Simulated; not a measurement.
## A computed series for Mg: response to strain

Take Mg in the hcp (Mg type) structure (space group P6_3/mmc, No. 194; a = 3.195 Å, c = 5.197 Å; relaxed with 0.1 eV smearing) as the base. Axes: x lies along a and z along c of the hexagonal cell.

Strains are applied to the cell, with the other cell strains held at zero, and any free atomic positions relax.

Level of theory: Kohn–Sham DFT with the PBE functional, run with PAW and 420 eV plane waves, spin-orbit coupling left out.

Notes on the quantities. energy relative to the base: free energy F.

| uniaxial strain ε_zz (%) | energy relative to the base (meV/atom) |
|---|---|
| 0 | 0.0 |
| 0.5 | ? |
| 1 | 0.5 |
| 1.5 | 1.0 |
| 2 | 1.8 |
| 2.5 | 2.8 |
| 3 | 4.1 |

Problem. Fit ΔE = Aε² + Bε³ (ε in %) to the rows shown and predict the withheld row.

Solution. Least squares on the printed values gives A = 0.442 and B = 0.0040 meV/atom (largest residual 0.1 meV/atom); this predicts 0.1 meV/atom, and the run gives 0.1 meV/atom, in agreement. The cubic term is too small to resolve from energies rounded to 0.1 meV/atom, so the sign of B says nothing about whether the crystal stiffens or softens under strain.

No phonon test of stability was made.
